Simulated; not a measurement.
Start from LaGaO$_{3}$ (space group R-3c, No. 167).

```
CELL_PARAMETERS angstrom
      2.76127     1.59422     4.42450
     -2.76127     1.59422     4.42450
      0.00000    -3.18845     4.42450
ATOMIC_POSITIONS crystal
  La 0.25000 0.25000 0.25000
  La 0.75000 0.75000 0.75000
  Ga 0.00000 0.00000 0.00000
  Ga 0.50000 0.50000 0.50000
  O  0.75000 0.18459 0.31541
  O  0.25000 0.81541 0.68459
  O  0.31541 0.75000 0.18459
  O  0.68459 0.25000 0.81541
  O  0.18459 0.31541 0.75000
  O  0.81541 0.68459 0.25000
```

Cartesian axes are those of the cell as printed.

All numbers come from Kohn–Sham DFT with the PBEsol functional, run with PAW and 420 eV plane waves, no SOC.

Before the change:

| Property | Value |
|---|---|
| Electron mass | 0.37 mₑ along c, 0.59 mₑ across (at Γ) |
| Pressure | 0.00 GPa |
| Smallest direct gap | 3.84 eV |
| Width of the top valence band | 0.67 eV |

The change: the cell is stretched by 3.36 % along z with no lateral relaxation, atoms relaxed at fixed cell.

### Question
Predict the new electron mass.

### Answer
The electron mass becomes 0.34 mₑ along z, 0.56 mₑ across (at Γ) (base: 0.37 mₑ along c, 0.59 mₑ across (at Γ)).

### Question
Estimate the effect on the pressure.

### Answer
The pressure (mean of the normal stresses, compression positive) goes from zero to -5.27 GPa.

### Question
Predict the new smallest direct gap.

### Answer
The smallest direct gap falls by 0.219 eV to 3.63 eV.

### Question
Estimate the effect on the width of the top valence band.

### Answer
The width of the top valence band falls by 0.14 eV to 0.53 eV.

Only the stretched cell carries an imposed strain; the starting cell is relaxed. Masses are band curvatures over ±0.01 Å⁻¹ around the edge. Whether these cells are dynamically stable was not tested.
